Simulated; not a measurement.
Band offsets of ZnSe less ZnS at a (110) junction, both in the zinc blende type on the lattice of ZnS, plain interfaces, from a 7/7 superlattice relaxed at PBE. Every level ran on that geometry; hybrids on coarser meshes.

Levels used, each named beside its values: PBE (plane waves to 420 eV, PAW); r2SCAN (plane waves to 500 eV, PAW); PBE with spin-orbit coupling (plane waves to 420 eV, PAW); HSE06 (plane waves to 420 eV, PAW); HSE06 with spin-orbit coupling (plane waves to 420 eV, PAW). Geometries and values that name no level are of the first. Values not marked SOC have no spin–orbit coupling; PBE gaps are too small against experiment. Its k-point mesh 6×5×1, Fermi–Dirac width 0.01 eV. HSE06 ran on meshes of its own (5×4×5, 5×3×1, 5×3×5, 5×3×4); its edges and gaps are taken over the mesh and over extra points off it, mostly where PBE has its edges.

| level | valence offset (eV) | conduction offset (eV) | alignment |
|---|---|---|---|
| PBE | +0.82 | -0.13 | type I |
| r2SCAN | +0.84 | -0.10 | type I |
| PBE+SOC | +0.87 | -0.13 | type I |
| HSE06 edges, PBE line-up | (withheld) | (withheld) | (withheld) |
| HSE06 | (withheld) | (withheld) | – |
| HSE06+SOC edges, PBE+SOC line-up | (withheld) | (withheld) | (withheld) |

What belongs in the gaps?


- HSE06 edges, PBE line-up, valence offset (eV): +0.92
- HSE06 edges, PBE line-up, conduction offset (eV): -0.15
- HSE06 edges, PBE line-up, alignment: type I
- HSE06, valence offset (eV): +0.95
- HSE06, conduction offset (eV): -0.12
- HSE06+SOC edges, PBE+SOC line-up, valence offset (eV): +0.98
- HSE06+SOC edges, PBE+SOC line-up, conduction offset (eV): -0.14
- HSE06+SOC edges, PBE+SOC line-up, alignment: type I

Against the last row, PBE's valence offset differs by -0.16 eV and its conduction offset by +0.01 eV (PBE less that row).
